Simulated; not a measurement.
The parent structure is TaC in the rock salt structure (space group Fm-3m, No. 225; a = 4.462 Å).

Calculations: r2SCAN (plane waves to 500 eV, PAW, scalar-relativistic without spin-orbit coupling).

Before the change:

| Property | Result |
|---|---|
| Pressure | 0.0 GPa |

Now apply this change: the cell is scaled by 0.9899 in all directions, atoms relaxed at fixed cell.

Task: What happens to the energy relative to the base?

Result: The energy grows by 11 meV/atom.

Task: Predict the new pressure.

Result: The pressure goes from zero to 11.0 GPa.

The cells carry an imposed strain or load. Whether these cells are dynamically stable was not tested. All final runs are without spin polarisation. An odd electron count without spin: TaC.

The program is a quantum-chemistry and plane-wave code.
